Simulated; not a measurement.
N2 on the 1x1 (110) surface of rutile TiO2 (cut with top plane O), one in a 2x1 cell, energies for each (38.9 Å²). Energies are against N2(g), without zero-point or thermal terms; each row is named by its start.

Host crystal: rutile TiO2, with a band gap (PBE, scalar-relativistic without spin-orbit coupling).

Level of theory: PBE with D3(BJ) dispersion (plane waves to 420 eV, PAW).

Model: 50-atom slab, 12.7 Å thick at the start under the adsorbate, 4x3x1 mesh, Fermi-Dirac 0.01 eV, dipole correction, 24 atoms held, the rest relaxed; each run with such symmetry as its start has; no spin, no spin-orbit, no U.

A negative adsorption energy means that the adsorbate is more stable on the surface than in its reference. Starts that drift may end in the same place. The Ti in the table is the sixfold one in the row of bridging O atoms; no start was made over the exposed fivefold Ti, the usual binding site of N2, so the lowest row need not be the most stable site. Heights count from the host atoms within 0.3 Å of the top one.

```csv
starting site,E_ads (eV),height (Å),nearest host atom (Å),bonded to,change of the vacuum step (eV),lateral drift (Å)
top O,-0.05,3.28,O 3.28,none within bonding distance,0.03,0.0
over Ti at depth 1.1 Å,-0.06,2.97,O 3.32,none within bonding distance,0.04,0.0
over O at depth 1.2 Å,-0.17,1.83,O 3.14,none within bonding distance,-0.11,0.7
```
